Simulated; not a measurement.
InP (zinc blende), cut as (110) film, 4 layers, bare; geometry relaxed with PBE. The relaxation kept the symmetry of its start, so a lower minimum of less symmetry isn't excluded. The in-plane lattice is held at the bulk value. The smallest surface cell admits no reconstruction. With PBE run with an electronic-structure code the gap on the k-mesh of the run is 1.22 eV. k-points: Γ-centred 5×6×1 mesh; occupations: Fermi-Dirac, 0.020 eV; spin polarisation not allowed. Scalar-relativistic, no spin-orbit coupling.

Problem. What gap does HSE06 run with an electronic-structure code give on the same geometry and mesh?

Solution. 1.88 eV, wider by 0.66 eV.
